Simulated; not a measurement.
Relaxation of the outer planes of the (111) surface of fcc Pb in its 1x1 cell, outermost plane spacing 2.91 Å in the ideal cut.

Level of theory: PBE (plane waves to 420 eV, PAW).

Set-up: 5 atoms, 11.6 Å thick at the start; mesh 12x12x1; 0.1 eV smearing; dipole correction on; all atoms relaxed; held to the start's symmetry, so lower structures may exist; no spin, no spin-orbit, no U.

| plane | atoms | bulk spacing to the next (Å) | relaxed spacing (Å) | change (%) | rumpling (Å) |
|---|---|---|---|---|---|
| 1 | Pb | 2.909 | ___ | ___ | 0.00 |

### Question
Complete the blanks.

### Answer

- 1, relaxed spacing (Å): 2.729
- 1, change (%): -6.2
